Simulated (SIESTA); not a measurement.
SIESTA run on zinc-blende BP (F-43m, lowered to R3m at the start by moving one atom; 2 atoms in the cell): relaxation of the atoms.

Level of theory: GGA PBE, numerical atomic orbitals DZP, PseudoDojo PBE standard norm-conserving potentials (rewritten from UPF to PSML) run with SIESTA.

The change in words: one atom moved by 0.15 angstrom; MD.TypeOfRun: default → CG; MD.Steps: default → 40; MD.MaxForceTol: default → 0.05 eV/Ang. Reference geometry:
```
BP
1.0
    0.00000     2.28135     2.28135
    2.28135     0.00000     2.28135
    2.28135     2.28135     0.00000
B P
1 1
Direct
  0.00000   0.00000   0.00000
  0.25000   0.25000   0.25000
```

Reference input (self-consistent single point, DFT, GGA PBE, numerical atomic orbitals DZP, PseudoDojo PBE standard norm-conserving potentials (rewritten from UPF to PSML)): XC.functional = GGA; XC.authors = PBE; potentials = PseudoDojo PBE standard; PAO.BasisSize = DZP; PAO.EnergyShift = 0.01 Ry; MeshCutoff = 350 Ry; kgrid.MonkhorstPack = 6 6 6; OccupationFunction = FD; ElectronicTemperature = 0.05 eV; MaxSCFIterations = 150; SCF.Mixer.Method = Broyden; SCF.Mixer.Weight = 0.2. This run's input differs from it in these lines:

```diff
@@ -18,3 +18,3 @@
 %block AtomicCoordinatesAndAtomicSpecies
-     0.000000000    0.000000000    0.000000000  1
+     0.163658992    0.163658992    0.163658992  1
      2.155563347    2.155563347    2.155563347  2
@@ -41,2 +41,5 @@
 Diag.ParallelOverK           true
+MD.TypeOfRun                 CG
+MD.Steps                     40
+MD.MaxForceTol               0.05 eV/Ang
 WriteForces                  true
```

Output, abridged:

```
        iscf     Eharris(eV)        E_KS(eV)     FreeEng(eV)     dDmax    Ef(eV) dHmax(eV)
   scf:    1     -264.746943     -268.278676     -268.278683  1.825043 -4.278203  2.327794
   scf:    2     -268.894855     -268.614073     -268.614102  0.029039 -4.122986  1.371273
   scf:    3     -268.817190     -268.758386     -268.758530  0.047334 -3.912959  0.244169
   scf:    4     -268.762152     -268.760458     -268.760688  0.020814 -3.815446  0.049042
   scf:    5     -268.760906     -268.760753     -268.760973  0.002084 -3.822113  0.004020
   [... 5 lines left out ...]
   scf:   11     -268.760755     -268.760755     -268.760976  0.000019 -3.823198  0.000296
   scf:   12     -268.760755     -268.760755     -268.760976  0.000015 -3.823223  0.000219
   scf:   13     -268.760755     -268.760755     -268.760976  0.000011 -3.823246  0.000188
   scf:   14     -268.760755     -268.760755     -268.760976  0.000007 -3.823259  0.000153
SCF Convergence by DM+H criterion
max |DM_out - DM_in|         :     0.0000074069
max |H_out - H_in|      (eV) :     0.0001528405
SCF cycle converged after 14 iterations

Using DM_out to compute the final energy and forces

siesta: E_KS(eV) =             -268.7608

siesta: E_KS - E_eggbox =      -268.7608

siesta: Atomic forces (eV/Ang):
     1   -2.167250   -2.167250   -2.167250
     2    2.166239    2.166239    2.166239
   Tot   -0.001011   -0.001011   -0.001011
   Max    2.167250
   Res    2.166744    sqrt( Sum f_i^2 / 3N )
   Max    2.167250    constrained

Stress tensor Voigt[x,y,z,yz,xz,xy] (kbar):      -35.71      -35.71      -35.71      -65.33      -65.33      -65.33
(Free)E + p*V (eV/cell)     -268.2317
Target enthalpy (eV/cell)     -268.7610

                        Begin CG opt. move =      1

   [... lines left out ...]
outcell: Cell volume (Ang**3)        :     23.7468
        iscf     Eharris(eV)        E_KS(eV)     FreeEng(eV)     dDmax    Ef(eV) dHmax(eV)
siesta: FreeEng =      -269.021670
   [... lines left out ...]
siesta:    -0.006158   -0.000068   -0.000068
siesta:    -0.000068   -0.006158   -0.000068
siesta:    -0.000068   -0.000068   -0.006158

siesta: Cell volume =         23.746836 Ang**3

siesta: Pressure (static):
siesta:                Solid            Molecule  Units
siesta:           0.00006707          0.00006483  Ry/Bohr**3
siesta:           0.00615809          0.00595264  eV/Ang**3
siesta:           9.86634472          9.53717724  kBar
```

The run converged. 

Summary of the result:
| Item | Result |
|---|---|
| Free energy E − TS | -269.0217 eV |
| Top of the valence band (on the code's own zero) | -4.69 eV |
| Gap on the k-point mesh | 1.35 eV |
| Pressure | 0.99 GPa |
| Largest force (vector length) | 0.008 eV/Å |
| Relaxation steps | 2 |

The starting cell has typed, rounded lattice constants, without a prior relaxation at this level. Its lattice was rescaled by up to half a per cent. For this run, on top of that: one atom moved by 0.15 angstrom. Values carry the incompleteness of an atom-centred basis.

Cost on one core of a shared machine: roughly 30 s.
